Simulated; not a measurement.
Consider a (001) superlattice of 1 layers of MgO and 13 of ZnO (both in the rock salt type), in-plane lattice that of ZnO; the cell holds Mg1O14Zn13 (ZnO held in this type, which need not be the stable form).

The numbers are results of PBE (plane waves to 420 eV, PAW), not measurements. Scalar-relativistic, without spin–orbit coupling; PBE gaps are too small against experiment. Its k-point mesh 8×8×1, Fermi–Dirac width 0.01 eV.

**Question.** Predict its period and gap.

**Answer.** 
```
Quantity                                                                               Result
----------------------------------------------------------------------  ---------------------
period                                                                                30.23 Å
in-plane lattice vector                                                               3.062 Å
strain of bulk MgO held on this lattice, in plane and along the normal  +1.80 %, then -1.14 %
PBE gap of the superlattice over the mesh and listed points off it                    0.85 eV
```
